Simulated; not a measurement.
Consider CaF2 in the fluorite structure (space group Fm-3m, No. 225; a = 5.4391 Å). Axes: x, y, z lie along the cube axes.

Computed with r2SCAN/PAW, without spin-orbit coupling.

Free-standing slabs (3 atom(s) a layer) normal to [111] with 15 Å of vacuum; in-plane cell held at bulk.

One change was made to it. Results:

| quantity | base | after |
|---|---|---|
| smallest direct gap | 8.29 eV | 7.83 eV |
| gap character | – | indirect, M → Γ |
| band gap | 8.03 eV | 7.62 eV |

Task: Name the change that was made.
A) 2 layers
B) 3 layers
C) 1 layer
D) 4 layers

Result: D, 4 layers. For comparison, the band gap in the other runs: 1 layer gives 7.18 eV; 2 layers gives 7.50 eV; 3 layers gives 7.57 eV.

Semilocal Kohn–Sham gaps tend to fall short of experiment. Stability against distortions was not tested. k-point labels follow each cell's own Brillouin zone.
